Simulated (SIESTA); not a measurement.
# Worked example: self-consistent single point of SnO2 (Pnnm, 6 atoms in the cell) in SIESTA

Level of theory: GGA PBEsol, numerical atomic orbitals DZP, PseudoDojo PBEsol standard norm-conserving potentials (rewritten from UPF to PSML) in SIESTA.

This input was run:

```
# files in the folder: Sn.psml O.psml (PseudoDojo PBEsol standard)
SystemName  SnO2
SystemLabel SnO2

NumberOfAtoms                6
NumberOfSpecies              2
%block ChemicalSpeciesLabel
  1 50 Sn
  2 8 O
%endblock ChemicalSpeciesLabel
LatticeConstant              4.791352 Ang
%block LatticeVectors
     1.000000000    0.000000000    0.000000000
     0.000000000    1.016411860    0.000000000
     0.000000000    0.000000000    0.676879720
%endblock LatticeVectors
AtomicCoordinatesFormat      ScaledCartesian
%block AtomicCoordinatesAndAtomicSpecies
     0.500000000    0.508205930    0.338439860  1
     0.000000000    0.000000000    0.000000000  1
     0.291850000    0.326308864    0.000000000  2
     0.708150000    0.690102997    0.000000000  2
     0.791850000    0.181897067    0.338439860  2
     0.208150000    0.834514794    0.338439860  2
%endblock AtomicCoordinatesAndAtomicSpecies

XC.functional                GGA
XC.authors                   PBEsol
PAO.BasisSize                DZP
PAO.EnergyShift              0.01 Ry
MeshCutoff                   350 Ry
%block kgrid.MonkhorstPack
    5   0   0  0.0
    0   5   0  0.0
    0   0   7  0.0
%endblock kgrid.MonkhorstPack
OccupationFunction           FD
ElectronicTemperature        10 K

MaxSCFIterations             150
SCF.Mixer.Method             Pulay
SCF.Mixer.Weight             0.1
SCF.Mixer.History            8
SCF.DM.Tolerance             1.0E-05
Diag.ParallelOverK           true
WriteForces                  true
Charge.Mulliken              end
```

Output (repeated stretches shortened):

```
reinit: Reading from file input.fdf

reinit: System Name: SnO2
reinit: System Label: SnO2

coor:   Atomic-coordinates input format  =     Cartesian coordinates
coor:                                          (in units of alat)

siesta: Atomic coordinates (Bohr) and species
siesta:      4.52717   4.60147   3.06435  1        1
siesta:      0.00000   0.00000   0.00000  1        2
siesta:      2.64251   2.95451   0.00000  2        3
siesta:      6.41183   6.24843   0.00000  2        4
siesta:      7.16968   1.64696   3.06435  2        5
siesta:      1.88466   7.55598   3.06435  2        6

siesta: System type = bulk

initatomlists: Number of atoms, orbitals, and projectors:      6    88   116

siesta: ******************** Simulation parameters ****************************
redata: Spin configuration                          = none
redata: Time-Reversal Symmetry                      = T
redata: Number of Atomic Species                    =        2
redata: Mesh Cutoff                                 =   350.0000 Ry
redata: Net charge of the system                    =     0.0000 |e|
redata: Min. number of SCF Iter                     =        0
redata: Max. number of SCF Iter                     =      150
redata: SCF convergence failure will abort job
redata: SCF mix quantity                            = Hamiltonian
redata: Mix DM or H after convergence               =   F
redata: Recompute H after scf cycle                 =   F
redata: Mix DM in first SCF step                    =   T
redata: No kicks to SCF
redata: DM Mixing Weight for Kicks                  =     0.5000
redata: Require Harris convergence for SCF          =   F
redata: Harris energy tolerance for SCF             =     0.000100 eV
redata: Require DM convergence for SCF              =   T
redata: DM tolerance for SCF                        =     0.000010
redata: Require EDM convergence for SCF             =   F
   [... lines left out ...]
diag: Parallel distribution                         =     1 x     1
diag: Used triangular part                          = Lower
diag: Absolute tolerance                            =  0.100E-15
diag: Orthogonalization factor                      =  0.100E-05
diag: Memory factor                                 =  1.0000

superc: Internal auxiliary supercell:     5 x     5 x     5  =     125
superc: Number of atoms, orbitals, and projectors:    750  11000  14500

                        Single-point calculation

superc: Internal auxiliary supercell:     5 x     5 x     5  =     125
superc: Number of atoms, orbitals, and projectors:    750  11000  14500

outcell: Unit cell vectors (Ang):
        4.791352    0.000000    0.000000
        0.000000    4.869987    0.000000
        0.000000    0.000000    3.243169

outcell: Cell vector modules (Ang)   :    4.791352    4.869987    3.243169
outcell: Cell angles (23,13,12) (deg):     90.0000     90.0000     90.0000
outcell: Cell volume (Ang**3)        :     75.6755
new_DM -- step:     1
Initializing Density Matrix...

Attempting to read DM from file... Failed...
DM filled with atomic data:

InitMesh: MESH = 54 x 60 x 40 = 129600
InitMesh: Mesh cutoff (required, used) =   350.000   351.054 Ry

stepf: Fermi-Dirac step function
        iscf     Eharris(eV)        E_KS(eV)     FreeEng(eV)     dDmax    Ef(eV) dHmax(eV)
   scf:    1    -6054.618186    -6067.458075    -6067.458075  1.669565 -6.529526  6.465650
   scf:    2    -6072.070495    -6069.885451    -6069.885451  0.053603 -6.534145  5.248993
   scf:    3    -6073.721681    -6072.686395    -6072.686395  0.186981 -5.794485  1.745995
   scf:    4    -6072.719427    -6072.733604    -6072.733604  0.069882 -6.161987  0.636966
   scf:    5    -6072.801096    -6072.783343    -6072.783343  0.030415 -5.776459  0.022783
   scf:    6    -6072.783885    -6072.783646    -6072.783646  0.001919 -5.760619  0.009103
   scf:    7    -6072.783668    -6072.783658    -6072.783658  0.000430 -5.763712  0.006366
   scf:    8    -6072.783676    -6072.783669    -6072.783669  0.000484 -5.762610  0.002377
   scf:    9    -6072.783670    -6072.783670    -6072.783670  0.000080 -5.761688  0.001347
mix: Pulay -- inversion failed, > SVD [rank/size] 5 / 7
   scf:   10    -6072.783670    -6072.783670    -6072.783670  0.000037 -5.762108  0.000593
   scf:   11    -6072.783670    -6072.783670    -6072.783670  0.000027 -5.761985  0.000034
   scf:   12    -6072.783670    -6072.783670    -6072.783670  0.000001 -5.761974  0.000016
SCF Convergence by DM+H criterion
max |DM_out - DM_in|         :     0.0000011357
max |H_out - H_in|      (eV) :     0.0000157470
SCF cycle converged after 12 iterations

Using DM_out to compute the final energy and forces

siesta: E_KS(eV) =            -6072.7837

siesta: E_KS - E_eggbox =     -6072.7837

siesta: Atomic forces (eV/Ang):
     1    0.000000    0.000000   -0.000000
     2   -0.000000    0.000000   -0.000000
     3    0.106059    0.079189    0.000000
     4   -0.106059   -0.079189    0.000000
     5    0.106059   -0.079189    0.000000
     6   -0.106059    0.079189    0.000000
   Tot    0.000000   -0.000000    0.000000
   Max    0.106059
   Res    0.062395    sqrt( Sum f_i^2 / 3N )
   Max    0.106059    constrained

Stress tensor Voigt[x,y,z,yz,xz,xy] (kbar):       24.92       24.75        8.16       -0.00       -0.00        0.00
(Free)E + p*V (eV/cell)    -6073.6942
Target enthalpy (eV/cell)    -6072.7837

siesta: Program's energy decomposition (eV):
siesta: Ebs     =      -945.250188
siesta: Eions   =      6261.232237
siesta: Ena     =       466.824952
siesta: Ekin    =      3782.382614
siesta: Enl     =     -2427.759465
siesta: Eso     =         0.000000
siesta: Edftu   =         0.000000
siesta: DEna    =         4.109242
siesta: DUscf   =         3.004830
siesta: DUext   =         0.000000
siesta: Ex      =     -1533.783081
siesta: Ec      =      -106.330525
siesta: Exc     =     -1640.113605
siesta: Eharris =     -6072.783670
siesta: Etot    =     -6072.783670
siesta: FreeEng =     -6072.783670

siesta: Atomic forces (eV/Ang):
siesta:      1    0.000000    0.000000   -0.000000
siesta:      2   -0.000000    0.000000   -0.000000
siesta:      3    0.106059    0.079189    0.000000
siesta:      4   -0.106059   -0.079189    0.000000
siesta:      5    0.106059   -0.079189    0.000000
siesta:      6   -0.106059    0.079189    0.000000
siesta: ----------------------------------------
siesta:    Tot    0.000000   -0.000000    0.000000

siesta: Stress tensor (static) (eV/Ang**3):
siesta:     0.015556    0.000000   -0.000000
siesta:     0.000000    0.015450   -0.000000
siesta:    -0.000000   -0.000000    0.005091

   [... lines left out ...]
siesta: Cell volume =         75.675528 Ang**3
   [... lines left out ...]
siesta:         -19.27822114        -20.65192794  kBar

mulliken: Atomic and Orbital Populations:

Species: Sn
Atom  Qatom  Qorb
               5s      5s      5py     5pz     5px     5py     5pz     5px
               4dxy    4dyz    4dz2    4dxz    4dx2-y2 5dxy    5dyz    5dz2
               5dxz    5dx2-y2
   1 13.045   0.883   0.132   0.289   0.370   0.261   0.148   0.107   0.172
              1.987   1.994   1.987   1.991   2.001   0.122   0.161   0.115

              0.154   0.171
   2 13.045   0.883   0.132   0.289   0.370   0.261   0.148   0.107   0.172
              1.987   1.994   1.987   1.991   2.001   0.122   0.161   0.115

              0.154   0.171

Species: O
Atom  Qatom  Qorb
               2s      2s      2py     2pz     2px     2py     2pz     2px
               3Pdxy   3Pdyz   3Pdz2   3Pdxz   3Pdx2-y2
   3  6.478   1.665   0.063   1.704   1.533   1.695  -0.087  -0.040  -0.082
              0.006   0.006   0.005   0.007   0.004
   4  6.478   1.665   0.063   1.704   1.533   1.695  -0.087  -0.040  -0.082
   [... 5 lines left out ...]

mulliken: Qtot =       52.000

Mulliken Atomic Populations:
Atom #   charge [q] valence [e]  Species
     1     0.955124   13.044876  Sn
     2     0.955124   13.044876  Sn
     3    -0.477562    6.477562  O
     4    -0.477562    6.477562  O
     5    -0.477562    6.477562  O
     6    -0.477562    6.477562  O
 Total     0.000000
```

The run converged in 12 iterations.

The starting cell comes from a database of computed structures (which also holds hypothetical and non-ambient phases and stackings), without a prior relaxation at this level. Its lattice was rescaled by a random factor within 2.5 % of one. Values carry the incompleteness of an atom-centred basis.

Cost on one core of a shared machine: roughly 30 s.
